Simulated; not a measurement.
Base system: Fe in the bcc (W type) structure (space group Im-3m, No. 229; a = 2.8318 Å; ferromagnetic). Axes: x, y, z lie along the cube axes.

(Cell as relaxed with PBE.)

Levels (PAW): PBE (420 eV, no spin-orbit coupling); r2SCAN (500 eV, scalar-relativistic without spin-orbit coupling).

Each level relaxes its own structure.

```csv
base,PBE,r2SCAN
volume per atom,11.35 Å³,11.75 Å³
lattice parameter a,2.832 Å,2.865 Å
band gap,zero,zero
largest site moment,2.22 μB,2.79 μB
```

Now apply this change: a free-standing slab of 1 layer (1 atom, 1 a layer) is cut normal to [110], with 15 Å of vacuum and the in-plane cell held at bulk; forces were under the threshold from the start, so the atoms kept their bulk positions.

```csv
quantity,PBE,r2SCAN
largest site moment,2.81 μB,3.10 μB
magnetic state,ferromagnetic,ferromagnetic
band gap,zero,zero
```

PBE's largest site moment lies 0.29 μB below r2SCAN's; the two agree on the magnetic state and band gap. Neither level is exact; r2SCAN is the comparison here, not a measurement.

Bulk bcc iron is ferromagnetic. The slab's one-atom cell can't hold antiferromagnetic order, so the agreement on its magnetic state doesn't test such orders. No phonon test of stability was made.
